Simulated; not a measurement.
The reference is ZnSe in the zinc blende structure (space group F-43m, No. 216; a = 5.733 Å). Axes: x, y, z lie along the cube axes.

Calculations: Kohn–Sham DFT with the PBE functional, run with PAW and 420 eV plane waves, no spin-orbit coupling, earlier PAW set.

Before the change:

* **Valley order**: Γ 1.15 eV; L along ⟨111⟩ 2.48 eV
* **Valence-band top at Γ**: 0.00, 0.00, 0.00 eV

The change: uniaxial strain ε_zz = −3.34 %, all other strain components held at zero; the atoms relax in the strained cell.

**Question.** Estimate the effect on the hole mass, valley order, stress and valence-band top at Γ.

**Answer.** The hole mass comes out as 0.099 mₑ along z, 0.59 mₑ across (at Γ); the valley order (the lowest conduction-band minima on the path, energy above the VBM, named in the base's zone) becomes Γ 1.20 eV; L along [1-11] 2.45 eV (base: Γ 1.15 eV; L along ⟨111⟩ 2.48 eV); the stress (xx, yy, zz, yz, xz, xy; compression positive) comes out as (1.69, 1.69, 2.77, 0.00, 0.00, 0.00) GPa; the valence-band top at Γ (three highest levels, from the VBM) goes from 0.00, 0.00, 0.00 eV to 0.00, -0.12, -0.12 eV.

The levels and masses belong to the bands next to the band gap. Masses are band curvatures over ±0.01 Å⁻¹ around the edge. Whether these cells are dynamically stable was not tested.
